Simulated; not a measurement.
Seebeck coefficient (μV/K, mean over directions) of n-type BP (F-43m) against carrier density, PBEsol with spin-orbit coupling, rigid bands run with an electronic-structure code. Computed gap 1.10 eV; densities at which minority carriers matter at this gap, or further valleys turn the trend, are left out. Conductivity mass 0.33 mₑ (harmonic mean over directions), N_c = 4.2e19 cm⁻³ at 300 K.

```csv
electron density,300 K,500 K
1e16 cm⁻³,-929,-995
1e17 cm⁻³,…,-797
1e18 cm⁻³,-532,-599
3e18 cm⁻³,…,-504
1e19 cm⁻³,-336,-401
3e19 cm⁻³,-245,-308
1e20 cm⁻³,-154,-211
3e20 cm⁻³,-86,-131
1e21 cm⁻³,…,-69
```

Problem. Some entries are withheld; supply them.

Solution. 
- 1e17 cm⁻³, 300 K: -731
- 3e18 cm⁻³, 300 K: -438
- 1e21 cm⁻³, 300 K: -41

Rigid bands with a gap fixed in temperature, one relaxation time for all states, no polarons or phonon drag, and whether or not such doping can be reached.
